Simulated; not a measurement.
Model: wurtzite AlN(10-10), 3x2 cell, 3 double layers, lowest double layer fixed; cell 9.3 x 10.0 Å; about 6 Å thick over its heavy atoms, 24 atoms held. Computed with PBE-D3(BJ) (plane waves to 420 eV, PAW). k mesh 1 x 1 x 1. The slab states were run without spin polarisation. Slab thickness, cell and mesh are as stated and are not converged limits. No zero-point or entropy terms are included. Relaxed states are local minima reached from one prepared geometry each.

One Si2H6 a cell is brought to wurtzite AlN(10-10). Relaxed result near the molecule:

```
atom    x (Å)   y (Å)   z (Å)
------  -----  ------  ------
Al(2)   1.574   2.421   6.429
N(3)    1.569   4.346   6.345
N(12)   0.017   6.817   7.217
Al(13)  0.015   5.053   7.006
Al(14)  1.508   7.443   6.381
N(15)   1.576   9.317   6.357
N(24)   3.116   1.852   7.185
Al(25)  3.128  10.002   7.232
Al(26)  4.658   2.421   6.432
N(27)   4.658   4.349   6.364
N(36)   3.099   6.838   7.305
Al(37)  3.108   4.937   7.139
Al(38)  4.706   7.452   6.417
N(39)   4.668   9.323   6.343
Si(a0)  2.398   4.959   9.747
Si(a1)  2.908   7.255   9.026
H(a2)   3.066   3.963   8.723
H(a3)   2.972   4.355  10.990
H(a4)   0.984   4.456   9.592
H(a5)   1.641   7.840   9.544
H(a6)   4.145   7.453   9.833
H(a7)   3.200   9.104   8.639
```

Task: What is the energy change on arrival against the free Si2H6 and the slab before, and how much of it is dispersion?

Result: -2.18 eV (negative: bound); the D3 term gives -0.76 eV of it. Bonds to the surface: Al(25)-H(a7) 1.67 Å, N(36)-Si(a1) 1.78 Å, Al(37)-Si(a0) 2.70 Å, Al(37)-H(a2) 1.86 Å. A bond of the molecule or of the site has already stretched, broken or formed on arrival.
